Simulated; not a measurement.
N on the 1x1 (110) surface of 3C silicon carbide (cut with top plane C + Si), one in a 2x2 cell, energies for each (54.3 Å²). Energies are against ½ N2(g), without zero-point or thermal terms; each row is named by its start.

All values below come from PBE (plane waves to 420 eV, PAW).

Set-up: 49 atoms, 7.7 Å thick at the start under the adsorbate (thin: gaps and levels are the slab's own); mesh 3x3x1; 0.01 eV smearing; dipole correction on; 24 atoms held, the rest relaxed; each run with such symmetry as its start has; spin-polarised, no spin-orbit, no U, no dispersion correction.

A negative adsorption energy means that the adsorbate is more stable on the surface than in its reference. Heights count from the host atoms within 0.3 Å of the top one. Moments of ungapped slabs depend on the mesh.

| starting site | E_ads (eV) | height (Å) | nearest host atom (Å) | bonded to | change of the vacuum step (eV) | lateral drift (Å) | moment (μB) |
|---|---|---|---|---|---|---|---|
| top C | 0.72 | 0.89 | C 1.44 | C + 2 Si | 0.05 | 1.0 | 1.0 |
| top Si | 3.19 | 1.61 | Si 1.78 | Si | 0.63 | 1.2 | 1.0 |
| over Si at depth 1.5 Å | 0.80 | 0.64 | C 1.46 | C + 2 Si | -0.19 | 0.6 | 1.0 |
| over C at depth 1.5 Å | 3.18 | 1.56 | Si 1.78 | Si | 0.62 | 0.1 | 3.0 |
| hollow beside Si | 3.09 | 1.27 | Si 1.75 | Si | -0.02 | 0.1 | 0.1 |
| hollow C-C-Si-Si | 3.18 | 1.56 | Si 1.78 | Si | 0.62 | 0.8 | 3.0 |
| bridge C-Si (span 3.9 Å) | 0.80 | 0.64 | C 1.46 | C + 2 Si | -0.19 | 0.8 | 1.0 |
